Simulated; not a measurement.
Given:

```
TlBr
1.0
    0.00000     3.29485     3.17002
    3.29485     0.00000     3.17002
    3.29485     3.29485     0.00000
Tl Br
1 1
Direct
  0.00000   0.00000   0.00000
  0.50000   0.50000   0.50000
```

Level of theory: PBEsol with spin-orbit coupling, rigid bands (plane waves, PAW). Condition of this run: uniaxial stress zz = 2 GPa (compression positive) (the target of the relaxation). How the cell was made: cell and atoms relaxed with PBEsol, then loaded as said. This is the rocksalt-type form, slightly tetragonal under the load; TlBr's stable form at ambient conditions is CsCl-type.

**Question.** What conductivity effective mass do dilute holes have at 300 K?

**Answer.** 0.41 (x), 0.41 (y), 0.25 (z) mₑ.

**Question.** What conductivity effective mass do dilute electrons have at 300 K?

**Answer.** 0.30 (x), 0.30 (y), 0.28 (z) mₑ.

**Question.** And the band gap?

**Answer.** 1.48 eV at this level; semilocal functionals usually fall short of the measured gap.

Rigid bands, one relaxation time for all states, no polarons.
